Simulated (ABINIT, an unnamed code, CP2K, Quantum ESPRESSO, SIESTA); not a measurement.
# One structure in several programs: LaCuSeO (P4/nmm, 8 atoms in the cell)

Self-consistent single point.

```yaml
crystal:
  lattice:
    - [4.06951, 0.00000, 0.00000]
    - [0.00000, 4.06951, 0.00000]
    - [0.00000, 0.00000, 8.82454]
  atoms:
    - { symbol: La, position: [0.00000, 0.50000, 0.85998] }
    - { symbol: La, position: [0.50000, 0.00000, 0.14002] }
    - { symbol: Cu, position: [0.50000, 0.50000, 0.50000] }
    - { symbol: Cu, position: [0.00000, 0.00000, 0.50000] }
    - { symbol: Se, position: [0.00000, 0.50000, 0.33079] }
    - { symbol: Se, position: [0.50000, 0.00000, 0.66921] }
    - { symbol: O, position: [0.50000, 0.50000, 0.00000] }
    - { symbol: O, position: [0.00000, 0.00000, 0.00000] }
```

All programs got the same cell, k-point mesh and kind of occupations (some realise fixed ones as a very narrow smearing) (in the unnamed code's words: kpoints.mp_grid.grid = 5 5 3; scf.occupations.method = fixed); potentials, basis and cutoffs are each program's usual ones.

```json
[
 {"code": "SIESTA", "model": "GGA PBEsol, numerical atomic orbitals TZP, PseudoDojo PBEsol standard norm-conserving potentials (rewritten from UPF to PSML)", "pressure (GPa)": "0.32", "largest force (eV/Å)": "0.478", "gap on the mesh (eV)": "1.437", "k-points": "38", "cutoff": "grid 300 Ry"},
 {"code": "ABINIT", "model": "PBEsol, PAW (JTH v2.0 PBE PAW, files made for PBE)", "pressure (GPa)": "-3.78", "largest force (eV/Å)": "0.196", "gap on the mesh (eV)": "1.434", "k-points": "12", "cutoff": "30 Ha"},
 {"code": "unnamed code", "model": "PBEsol, PAW files made with PBE", "pressure (GPa)": "-4.37", "largest force (eV/Å)": "0.214", "gap on the mesh (eV)": "1.432", "k-points": "12", "cutoff": "default"},
 {"code": "CP2K", "model": "PBEsol, GPW, DZVP-MOLOPT-SR-GTH basis, GTH-PBE potentials (GTH_POTENTIALS)", "pressure (GPa)": "-1.99", "largest force (eV/Å)": "0.049", "gap on the mesh (eV)": "1.389", "k-points": "38", "cutoff": "grid 600 Ry"},
 {"code": "Quantum ESPRESSO", "model": "PBEsol, GBRV 1.5 ultrasoft (PBESOL) pseudopotentials", "pressure (GPa)": "-4.19", "largest force (eV/Å)": "0.191", "gap on the mesh (eV)": "1.416", "k-points": "12", "cutoff": "50 Ry"}
]
```

Size of the force on each atom (eV/Å): Sizes of forces hide their directions.

| code | La1 | La2 | Cu3 | Cu4 | Se5 | Se6 | O7 | O8 |
|---|---|---|---|---|---|---|---|---|
| SIESTA | 0.478 | 0.478 | 0.000 | 0.000 | 0.216 | 0.216 | 0.000 | 0.000 |
| ABINIT | 0.069 | 0.069 | 0.000 | 0.000 | 0.196 | 0.196 | 0.000 | 0.000 |
| unnamed code | 0.191 | 0.191 | 0.000 | 0.000 | 0.214 | 0.214 | 0.000 | 0.000 |
| CP2K | 0.049 | 0.049 | 0.000 | 0.000 | 0.030 | 0.030 | 0.000 | 0.000 |
| Quantum ESPRESSO | 0.150 | 0.150 | 0.000 | 0.000 | 0.191 | 0.191 | 0.000 | 0.000 |

Gaps are read on the mesh.

The spread over the programs that give each value: largest force within 0.429 eV/Å; gap on the mesh within 0.048 eV.

The starting cell comes from a database of computed structures (which also holds hypothetical and non-ambient phases and stackings), without a prior relaxation at this level. On the unnamed code's run: In the base run, with a pressure of about -4 GPa the cell is away from its equilibrium volume at this level.

Problem. Why do the programs differ, and what cannot be compared?

Solution. Differences of this kind can come from the potentials, where these differ, and from what each basis and cutoff leave unconverged. The valence holds different numbers of electrons (SIESTA 104, ABINIT 84, the unnamed code 104, CP2K 68, Quantum ESPRESSO 84). The zero of total energies and Fermi levels follows the potentials and each program's conventions, so they are not compared here. SIESTA and CP2K use small atom-centred bases, whose incompleteness enters pressures, forces and empty levels differently from a plane-wave cutoff. The unnamed code's pressure is given at a fixed set of plane waves, as the other plane-wave codes print theirs; with its correction for the finite basis it is -4.17 GPa. The programs reduce the same mesh by symmetry to different extents, which changes the work and not the result. In the pressure, SIESTA (by 4.51) and CP2K (by 2.20) lie more than 1 GPa from the median of the plane-wave programs. In the force vectors, SIESTA (by 0.628), ABINIT (by 0.082) and CP2K (by 0.199) lie more than 0.08 eV/Å from the median of the plane-wave programs.

Left out of this page: FLEUR (failed or unconverged).

Keys are those of the unnamed code.
